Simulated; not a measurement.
Consider interstitial H in KCl (Fm-3m), charge state +1. The step: several atoms move together, H the farthest; the atom moves 2.24 Å along (-0.25, -0.25, 0.00) of the unit cell; the moving atom starts with neighbours Cl at 1.57, Cl at 1.58 Å and ends with Cl at 1.57, Cl at 1.58 Å. A PBE band (plane-wave PAW, the Γ point alone, 64 host sites, 37 SCF runs with any check of the saddle's order, static, no finite-size correction) gives a forward barrier of 0.35 eV. The saddle point's order was not checked, and it lies on a symmetry element of the cell, where a band can be held. The charge state is imposed; whether it is stable for some Fermi level was not computed. Sites that were not tried may lie lower.

Single points at the band's start and saddle point can refine it. Rough cost of one point, in units of the band's mean SCF on the same machine:

| Level | Cost of one point |
|---|---|
| PBE, a 2×2×2 k-point mesh shifted by half a step | about 8 |
| r2SCAN at 500 eV, the Γ point alone | about 3 |

### Question
Which of these move the barrier by more than 0.1 eV, and how far does each move it?

### Answer
Not one does. PBE, a 2×2×2 k-point mesh shifted by half a step: 0.00 eV; r2SCAN at 500 eV, the Γ point alone: -0.04 eV. Each functional is compared with PBE at the same k-points.

The program is a first-principles code.
